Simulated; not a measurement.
Fermi-surface data of Pb (P6_3/mmc)

Input:

```
Pb
1.0
    3.46906     0.00000     0.00000
   -1.73453     3.00430     0.00000
    0.00000     0.00000     5.72086
Pb
2
Direct
  0.33333   0.66667   0.25000
  0.66667   0.33333   0.75000
```

Calculation: PBEsol, rigid bands (plane waves, PAW, scalar-relativistic). Geometry: cell and atoms relaxed with PBEsol.

| Item | Result |
|---|---|
| density of states at the Fermi level | 1.06 states/(eV·cell), both spins |
| bare Sommerfeld coefficient | 1.25 mJ/(mol of atoms·K²) |
| Drude plasma energy | 8.8 (x), 8.8 (y), 9.3 (z) eV |
| root-mean-square Fermi velocity | 1.3e6 m/s |
| resistivity times τ | 6.4 (x), 6.4 (y), 5.7 (z) ×10⁻²² Ω·m·s |

A metal at this level (no band gap); rigid bands, thermally averaged at 300 K, both spins. Spin-orbit coupling is left out, which matters with elements this heavy. τ is one relaxation time for all states.

Pb (P6_3/mmc) is not the form stable at room temperature and pressure; it is a metastable, high-pressure, high- or low-temperature or hypothetical form.
